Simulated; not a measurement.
The parent structure is ZnS in the zinc blende structure (space group F-43m, No. 216; a = 5.3566 Å). Axes: x, y, z lie along the cube axes.

Computed with an electronic-structure code, PBEsol, PAW, cutoff 420 eV, no spin-orbit coupling.

Before the change:

| Property | Value |
|---|---|
| Valley order | Γ 2.09 eV; X along ⟨100⟩ 3.17 eV; L along ⟨111⟩ 3.24 eV |
| Pressure | -0.01 GPa |
| Shortest interatomic distance | 2.319 Å |

It is then changed as follows: biaxial strain −2.00 %, plane normal [001], relaxed out of plane (Cartesian); in-plane vectors clamped, the third vector and the atoms free.

**Question.** Predict the new valley order, pressure and shortest interatomic distance.

**Answer.** The valley order (the lowest conduction-band minima on the path, energy above the VBM, named in the base's zone) becomes Γ 2.09 eV; X along [010] 3.00 eV; L along [111] 3.18 eV; X along [001] 3.25 eV (base: Γ 2.09 eV; X along ⟨100⟩ 3.17 eV; L along ⟨111⟩ 3.24 eV); the pressure (mean of the normal stresses, compression positive) increases by 1.33 GPa to 1.32 GPa; the shortest interatomic distance falls by 0.012 Å to 2.307 Å.

The levels and masses belong to the bands next to the band gap. No phonon test of stability was made.
